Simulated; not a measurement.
C (lonsdaleite, hexagonal diamond, P6_3/mmc), r2SCAN, rigid bands: Condition of this run: biaxial stress in the c plane of 11 GPa (compression positive) (the target of the relaxation). band gap 3.48 eV, N_c = 1.20e19 cm⁻³ and N_v = 1.86e19 cm⁻³ at 300 K, conductivity masses along x (a = (2.48, 0.00, 0.00) Å; b = (-1.24, 2.15, 0.00) Å; c = (0.00, 0.00, 4.16) Å) of 0.453 mₑ (electrons) and 0.437 mₑ (holes). Take k_BT = 0.02585 eV.

### Question
Find the intrinsic carrier density and the intrinsic Fermi level.

### Answer
n_i = √(N_c N_v) exp(−E_g/2k_BT) = 1.49e19 × exp(−67.31) = 8.8e-11 cm⁻³. The level lies (k_BT/2) ln(N_v/N_c) = 6 meV from mid-gap (positive towards the conduction band). Each 0.1 eV added to the gap lowers n_i by a factor of 6.9.

### Question
What built-in voltage has an abrupt junction with N_A = 1e16 and N_D = 1e18 cm⁻³, all dopants ionised?

### Answer
V_bi = E_g/e − (k_BT/e) ln(N_c N_v/(N_A N_D)) = 3.48 − 0.02585 × 10.01 = 3.22 V. It follows the computed gap one for one.

### Question
What thermal injection velocity √(2k_BT/πm) limits a ballistic channel along the direction named?

### Answer
7.99e6 cm/s for electrons and 8.14e6 cm/s for holes, a ratio of √(m_h/m_e) = 0.982, for dilute carriers.

Rigid, parabolic bands with the computed gap; masses take one relaxation time for all states. Spin-orbit coupling is left out. Geometry: cell and atoms relaxed with PBEsol.
